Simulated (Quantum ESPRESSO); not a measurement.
# Input and output of a self-consistent single point for Zn3CdSe4 (P-43m, 8 atoms in the cell) (Quantum ESPRESSO)

Method: PBEsol, GBRV 1.5 ultrasoft (PBESOL) pseudopotentials (plane waves; Quantum ESPRESSO).

Input as run:

```fortran
&control
  calculation = 'scf'
  prefix = 'run'
  outdir = './work'
  pseudo_dir = './'
  tprnfor = .true.
  tstress = .true.
/
&system
  ibrav = 0
  nat = 8
  ntyp = 3
  ecutwfc = 50
  ecutrho = 250
  occupations = 'smearing'
  smearing = 'gaussian'
  degauss = 0.0036749
/
&electrons
  conv_thr = 1e-10
  mixing_beta = 0.3
/
ATOMIC_SPECIES
Zn    65.3800  zn_pbesol_v1.uspp.F.UPF
Cd   112.4140  cd_pbesol_v1.uspp.F.UPF
Se    78.9710  se_pbesol_v1.uspp.F.UPF
ATOMIC_POSITIONS alat
Zn    0.00000000    0.50000000    0.50000000
Zn    0.50000000    0.00000000    0.50000000
Zn    0.50000000    0.50000000    0.00000000
Cd    0.00000000    0.00000000    0.00000000
Se    0.73850000    0.73850000    0.26150000
Se    0.73850000    0.26150000    0.73850000
Se    0.26150000    0.26150000    0.26150000
Se    0.26150000    0.73850000    0.73850000
K_POINTS automatic
3 3 3  0 0 0
CELL_PARAMETERS angstrom
   5.78113000     0.00000000     0.00000000
   0.00000000     5.78113000     0.00000000
   0.00000000     0.00000000     5.78113000
```

Output, abridged:

```
     Message from routine setup:
     using ibrav=0 with symmetry is DISCOURAGED, use correct ibrav instead
     G-vector sticks info
     --------------------
     sticks:   dense  smooth     PW     G-vecs:    dense   smooth      PW
     Sum        2377    1893    517                87079    62213    8925

     bravais-lattice index     =            0
     lattice parameter (alat)  =      10.9248  a.u.
     unit-cell volume          =    1303.8715 (a.u.)^3
     number of atoms/cell      =            8
     number of atomic types    =            3
     number of electrons       =        96.00
     number of Kohn-Sham states=           58
     kinetic-energy cutoff     =      50.0000  Ry
     charge density cutoff     =     250.0000  Ry
     scf convergence threshold =      1.0E-10
     mixing beta               =       0.3000
     number of iterations used =            8  plain     mixing
     Exchange-correlation= SLA  PW   PSX  PSC
                           (   1   4  10   8   0   0   0)

     crystal axes: (cart. coord. in units of alat)
               a(1) = (   1.000000   0.000000   0.000000 )
               a(2) = (   0.000000   1.000000   0.000000 )
               a(3) = (   0.000000   0.000000   1.000000 )

     reciprocal axes: (cart. coord. in units 2 pi/alat)
               b(1) = (  1.000000  0.000000  0.000000 )
               b(2) = (  0.000000  1.000000  0.000000 )
               b(3) = (  0.000000  0.000000  1.000000 )

     ./zn_pbesol_v1.uspp.F.UPF
     Pseudo is Ultrasoft, Zval = 20.0
     Using radial grid of  943 points,  6 beta functions with:
     Q(r) pseudized with  8 coefficients,  rinner =    1.100   1.100   1.100
                                                       1.100   1.100

     ./cd_pbesol_v1.uspp.F.UPF
     Pseudo is Ultrasoft + core correction, Zval = 12.0
     Using radial grid of  889 points,  6 beta functions with:
     Q(r) pseudized with  6 coefficients,  rinner =    1.000   1.000   1.000
                                                       1.000   1.000

     ./se_pbesol_v1.uspp.F.UPF
     Pseudo is Ultrasoft + core correction, Zval =  6.0
     Using radial grid of  877 points,  6 beta functions with:
     Q(r) pseudized with  8 coefficients,  rinner =    1.300   1.300   1.300
                                                       1.300   1.300

     atomic species   valence    mass     pseudopotential
     Zn               20.00    65.38000     Zn( 1.00)
     Cd               12.00   112.41400     Cd( 1.00)
     Se                6.00    78.97100     Se( 1.00)

     24 Sym. Ops. (no inversion) found

   Cartesian axes

     site n.     atom                  positions (alat units)
         1        Zn     tau(   1) = (   0.0000000   0.5000000   0.5000000  )
         2        Zn     tau(   2) = (   0.5000000   0.0000000   0.5000000  )
         3        Zn     tau(   3) = (   0.5000000   0.5000000   0.0000000  )
         4        Cd     tau(   4) = (   0.0000000   0.0000000   0.0000000  )
         5        Se     tau(   5) = (   0.7385000   0.7385000   0.2615000  )
         6        Se     tau(   6) = (   0.7385000   0.2615000   0.7385000  )
         7        Se     tau(   7) = (   0.2615000   0.2615000   0.2615000  )
         8        Se     tau(   8) = (   0.2615000   0.7385000   0.7385000  )

     number of k points=     4  Gaussian smearing, width (Ry)=  0.0037
                       cart. coord. in units 2pi/alat
        k(    1) = (   0.0000000   0.0000000   0.0000000), wk =   0.0740741
        k(    2) = (   0.0000000   0.0000000   0.3333333), wk =   0.4444444
        k(    3) = (   0.0000000   0.3333333   0.3333333), wk =   0.8888889
        k(    4) = (   0.3333333   0.3333333   0.3333333), wk =   0.5925926

     Dense  grid:    87079 G-vectors     FFT dimensions: (  60,  60,  60)

     Smooth grid:    62213 G-vectors     FFT dimensions: (  50,  50,  50)

     Initial potential from superposition of free atoms

     starting charge      95.4993, renormalised to      96.0000

     negative rho (up, down):  2.118E-02 0.000E+00

     Self-consistent Calculation

     iteration #  1     ecut=    50.00 Ry     beta= 0.30
     Davidson diagonalization with overlap
     ethr =  1.00E-02,  avg # of iterations =  3.0

     negative rho (up, down):  2.153E-02 0.000E+00

     total energy              =   -1671.54164224 Ry
     estimated scf accuracy    <       1.09311322 Ry

     iteration #  2     ecut=    50.00 Ry     beta= 0.30
     Davidson diagonalization with overlap
     ethr =  1.14E-03,  avg # of iterations =  2.0

     negative rho (up, down):  2.160E-02 0.000E+00

     total energy              =   -1671.79576692 Ry
     estimated scf accuracy    <       0.06649237 Ry

     iteration #  3     ecut=    50.00 Ry     beta= 0.30
     Davidson diagonalization with overlap
     ethr =  6.93E-05,  avg # of iterations =  6.2

     negative rho (up, down):  2.174E-02 0.000E+00

     total energy              =   -1671.79290522 Ry
     estimated scf accuracy    <       0.01912148 Ry

   [... 8 blocks of this kind left out ...]

     iteration # 12     ecut=    50.00 Ry     beta= 0.30
     Davidson diagonalization with overlap
     ethr =  1.67E-12,  avg # of iterations =  7.0

     negative rho (up, down):  2.192E-02 0.000E+00

     total energy              =   -1671.79497283 Ry
     estimated scf accuracy    <          2.9E-10 Ry

     iteration # 13     ecut=    50.00 Ry     beta= 0.30
     Davidson diagonalization with overlap
     ethr =  3.05E-13,  avg # of iterations =  3.2

     negative rho (up, down):  2.192E-02 0.000E+00

     End of self-consistent calculation

          k = 0.0000 0.0000 0.0000 (  7809 PWs)   bands (ev):

  -118.9998-118.9998-118.9998 -73.3336 -73.3336 -73.3336 -73.3334 -73.3334
   -73.3334 -73.3194 -73.3194 -73.3194  -7.1957  -6.2746  -6.2746  -6.2746
    -1.7481  -1.7481  -1.7481  -1.7329  -1.7329  -0.5739  -0.5397  -0.5397
    -0.5397  -0.4239  -0.4239  -0.4061  -0.4061  -0.4061  -0.2517  -0.2517
    -0.2348  -0.1523  -0.1523  -0.1523   1.1001   1.1001   1.6356   3.7492
     3.7492   3.7492   3.8249   3.8249   3.8249   5.8924   5.8924   5.8924
     6.7974   8.8232   8.8232   8.8232   9.0490   9.5054   9.5054  11.6993
    11.6993  11.6993

          k = 0.0000 0.0000 0.3333 (  7796 PWs)   bands (ev):

  -118.9998-118.9998-118.9998 -73.3335 -73.3335 -73.3335 -73.3335 -73.3335
   -73.3334 -73.3194 -73.3194 -73.3193  -6.9976  -6.5165  -6.2729  -6.2729
    -1.8223  -1.7429  -1.7429  -1.7161  -1.7027  -0.5672  -0.5330  -0.5330
    -0.5013  -0.4526  -0.4526  -0.4444  -0.4394  -0.3382  -0.2930  -0.2796
    -0.2595  -0.2514  -0.0840  -0.0840   1.1253   1.5136   2.2592   3.3069
     3.4051   3.4051   3.4266   4.0662   4.2304   4.2304   5.2830   5.2830
     8.7782   9.2412   9.6079  10.2005  10.2005  10.5556  10.5854  10.6814
    12.7397  12.7397

   [... 2 blocks of this kind left out ...]

     the Fermi energy is     6.2419 ev

!    total energy              =   -1671.79497283 Ry
     estimated scf accuracy    <          1.4E-11 Ry
     smearing contrib. (-TS)   =      -0.00000000 Ry
     internal energy E=F+TS    =   -1671.79497283 Ry

     The total energy is F=E-TS. E is the sum of the following terms:
     one-electron contribution =   -1492.43681916 Ry
     hartree contribution      =     777.13904002 Ry
     xc contribution           =    -281.95573925 Ry
     ewald contribution        =    -674.54145444 Ry

     convergence has been achieved in  13 iterations

     negative rho (up, down):  2.192E-02 0.000E+00

     Forces acting on atoms (cartesian axes, Ry/au):

     atom    1 type  1   force =     0.00000000    0.00000000    0.00000000
     atom    2 type  1   force =     0.00000000    0.00000000    0.00000000
     atom    3 type  1   force =     0.00000000    0.00000000    0.00000000
     atom    4 type  2   force =     0.00000000    0.00000000    0.00000000
     atom    5 type  3   force =     0.00034405    0.00034405   -0.00034405
     atom    6 type  3   force =     0.00034405   -0.00034405    0.00034405
     atom    7 type  3   force =    -0.00034405   -0.00034405   -0.00034405
     atom    8 type  3   force =    -0.00034405    0.00034405    0.00034405

     Total force =     0.001192     Total SCF correction =     0.000001

     negative rho (up, down):  2.192E-02 0.000E+00
          total   stress  (Ry/bohr**3)                   (kbar)     P=      -12.43
  -0.00008447   0.00000000   0.00000000          -12.43        0.00        0.00
   0.00000000  -0.00008447   0.00000000            0.00      -12.43        0.00
   0.00000000   0.00000000  -0.00008447            0.00        0.00      -12.43

   JOB DONE.
```

The run converged in 13 iterations.

The starting cell comes from a database of computed structures (which also holds hypothetical and non-ambient phases and stackings), without a prior relaxation at this level.

Cost on one core of a shared machine: roughly 80 s.
